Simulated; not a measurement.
```xyz
10
Lattice="2.1580 1.2919 4.5792 -2.1580 1.2919 4.5792 0.0000 -2.5838 4.5792" Properties=species:S:1:pos:R:3 pbc="T T T"
Al     0.0000     0.0000     6.8688
Al     0.0000     0.0000     0.0000
B      0.0078     0.0000    10.3032
B     -0.0078     0.0000     3.4344
O      0.6752     1.3824     5.7247
O     -0.6752    -1.3824     8.0129
O     -1.4828    -0.0904     5.7233
O      1.4828     0.0904     8.0143
O      0.8003    -1.2919     5.7240
O     -0.8003     1.2919     8.0136
```

No spin polarisation.

Method: PBEsol (PAW, no spin-orbit coupling). Γ-centred 9×9×9 mesh, Fermi–Dirac width 0.05 eV.

### Question
Predict the band gap and gap character.

### Answer
```json
{
 "band_gap": "5.78 eV",
 "gap_character": "indirect, Γ → k = (0.222, 0.222, 0.222) in the run's primitive reciprocal basis"
}
```

The cells carry an imposed strain or load. No phonon test of stability was made. The cell was made from AlBO3 (space group R-3c, No. 167) by this change: uniaxial strain ε_xx = −3.56 %.
